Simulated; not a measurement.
# PbTiO3, response to strain

Consider PbTiO3 in the cubic perovskite structure (space group Pm-3m, No. 221; a = 3.9664 Å). Axes: x, y, z lie along the cube axes.

Strains are applied to the cell and any free atomic positions relax.

Calculations: unnamed code, PBE, PAW, cutoff 420 eV, no SOC.

Candidates:
(a) strain tensor (xx, yy, zz, yz, xz, xy) = (+0.41, −1.30, −0.29, +0.48, −1.05, +0.94) %
(b) strain tensor (xx, yy, zz, yz, xz, xy) = (+2.79, −1.47, −0.72, +0.08, +0.62, +0.88) %
(c) isotropic strain +1.26 %

Notes on the quantities. energy relative to the base: free energy F.

Task: Order them by energy relative to the base, highest first.

Result: (c) isotropic strain +1.26 % (+9.2 meV/atom), (b) strain tensor (xx, yy, zz, yz, xz, xy) = (+2.79, −1.47, −0.72, +0.08, +0.62, +0.88) % (+8.0 meV/atom), (a) strain tensor (xx, yy, zz, yz, xz, xy) = (+0.41, −1.30, −0.29, +0.48, −1.05, +0.94) % (+5.4 meV/atom)

Whether these cells are dynamically stable was not tested. The final runs are not spin-polarised. Many cubic perovskites are stable only at high temperature; tilts and polar distortions were not tested. This is not the structure that PbTiO3 has at room temperature and ambient pressure.
